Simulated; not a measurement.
The reference is TaN in the rock salt structure (space group Fm-3m, No. 225; a = 4.416 Å; relaxed with 0.1 eV smearing). Axes: x, y, z lie along the cube axes.

Method: PBE, no spin-orbit coupling, earlier PAW set.

Base values:

```
Property                         Value
-----------------------------  -------
Band gap                          zero
Shortest interatomic distance  2.208 Å
```

The change: the cell is compressed by 1.31 % along z with no lateral relaxation; the atoms relax in the strained cell.

Question: Estimate the effect on the energy relative to the base.

Answer: The energy increases by 4.4 meV/atom.

Question: How does this affect the band gap?

Answer: The band gap remains zero.

Question: What does the calculation give for the stress after the change?

Answer: The stress (xx, yy, zz, yz, xz, xy; compression positive) is (1.8, 1.8, 10.2, 0.0, 0.0, 0.0) GPa.

Question: What does the calculation give for the shortest interatomic distance after the change?

Answer: The shortest interatomic distance drops by 0.029 Å (2.208 Å → 2.179 Å).

Stability against distortions was not tested. The final runs are not spin-polarised. This is not the structure that TaN has at room temperature and ambient pressure.
